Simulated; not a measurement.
Worked example: self-consistent single point of Rb3Ge (I4/mmm, 4 atoms in the cell) in the unnamed code.

Level of theory: PBEsol, PAW files made with PBE (plane waves; the unnamed code).

```
CELL_PARAMETERS angstrom
     -3.14943     3.14943     4.86351
      3.14943    -3.14943     4.86351
      3.14943     3.14943    -4.86351
ATOMIC_POSITIONS crystal
  Rb 0.75000 0.25000 0.50000
  Rb 0.25000 0.75000 0.50000
  Rb 0.50000 0.50000 0.00000
  Ge 0.00000 0.00000 0.00000
```

Reference input (self-consistent single point, DFT, LDA (PW92), plane waves, PAW files made with PBE): basis.ecutwfc = 420 eV; kpoints.mp_grid.grid = 6 6 6; hamiltonian.xc = lda; hamiltonian.pseudopotentials = {kind: paw} (the program's default PAW files); scf.occupations.method = fermi_dirac; scf.occupations.width = 0.05 eV. This run's input differs from it in these lines:

Unnamed-code input:
```diff
@@ -15,3 +15,3 @@
 hamiltonian:
-  xc: lda
+  xc: pbesol
   pseudopotentials: { paw: { folder: ./paw }, kind: paw }
```

Output (repeated stretches shortened):

```
SCF iter   1: F=—  HF=-13904.980279 eV  |F-HF|=—  |Δ(HF+E_count)|=         —  Δρ=3.06e-2  dr2=3.71e0  ethr=3.10e-3  ⟨swp⟩=6.4  Hψ=3777  notcnv=0
all-band conjugate gradients solve this SCF's bands
preconditioner: auto → Kerker (q_TF=auto, 2.108 Å⁻¹)
SCF iter   2: F=—  HF=-13903.973365 eV  |F-HF|=—  |Δ(HF+E_count)|=    1.01e0  Δρ=1.33e-2  dr2=7.35e-1  ethr=3.10e-3  ⟨swp⟩=2.9  Hψ=1712  notcnv=0
   [... lines left out ...]
SCF iter   7: F=—  HF=-13903.690943 eV  |F-HF|=—  |Δ(HF+E_count)|=   5.85e-5  Δρ=9.71e-5  dr2=4.57e-5  ethr=8.69e-7  ⟨swp⟩=2.1  Hψ=890  notcnv=0
SCF iter   8: F=—  HF=-13903.691020 eV  |F-HF|=—  |Δ(HF+E_count)|=   7.66e-5  Δρ=3.78e-5  dr2=9.02e-6  ethr=1.12e-7  ⟨swp⟩=2.1  Hψ=1127  notcnv=0
SCF iter   9: F=—  HF=-13903.691018 eV  |F-HF|=—  |Δ(HF+E_count)|=   1.66e-6  Δρ=8.85e-6  dr2=3.84e-7  ethr=2.20e-8  ⟨swp⟩=2.0  Hψ=1135  notcnv=0
SCF iter  10: F=-13903.691018 eV  HF=-13903.691018 eV  |F-HF|=4.59e-9  |Δ(HF+E_count)|=   3.77e-8  Δρ=3.54e-6  dr2=4.93e-8  ethr=2.44e-10  ⟨swp⟩=7.4  Hψ=3861  notcnv=0
SCF 1 converged in 10 iterations: F = -13903.691018 eV  dr2 = 4.93e-8
Free energy (F): -13903.691018 eV
Internal energy: -13903.615266 eV  (E = F + TS)
E sigma→0 (E₀):  -13903.653142 eV
Entropy (-TS):   -0.075752 eV (-18.938 meV/atom)
Fermi energy:    4.044169 eV
--- Forces (eV/Å), atoms counted from 1 ---
  atom   1  Rb     0.00000000     0.00000000     0.00000000
   [... zero for the other atoms too ...]
--- Stress (GPa, compression-positive) ---
       -0.802513       0.000000      -0.000000
        0.000000      -0.802513      -0.000000
        0.000000       0.000000      -0.846608
  P = ⅓ Tr σ = -0.8172 GPa (-8.172 kbar)
  The stress holds the Pulay correction. Without it, at fixed plane waves, as pw.x and ABINIT print it: P = -0.8190 GPa
```

The run converged in 10 iterations. Against the reference run the pressure goes from -1.47 to -0.82 GPa.

The starting cell comes from a database of computed structures (which also holds hypothetical and non-ambient phases and stackings), without a prior relaxation at this level. Its lattice was rescaled by a random factor within 2.5 % of one. The unnamed code's pressure includes its estimate of the finite-basis (Pulay) stress.
